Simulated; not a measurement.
Cl on the 1x1 (111) surface of fcc Pd, one in a 1x1 cell, energies for each (6.7 Å²). Energies are against ½ Cl2(g), without zero-point or thermal terms; each row is named by its start.

These are PBE (plane waves to 420 eV, PAW) values and carry that method's errors.

Problem. Which site binds most strongly?
A) top Pd
B) hollow Pd-Pd-Pd over Pd at depth 4.5 Å
C) hollow Pd-Pd-Pd over Pd at depth 2.3 Å
D) bridge Pd-Pd (span 2.8 Å)

Solution. A, top Pd. Adsorption energies: top Pd -0.12 eV; bridge Pd-Pd (span 2.8 Å) 0.09 eV; hollow Pd-Pd-Pd over Pd at depth 4.5 Å 0.12 eV; hollow Pd-Pd-Pd over Pd at depth 2.3 Å 0.16 eV.
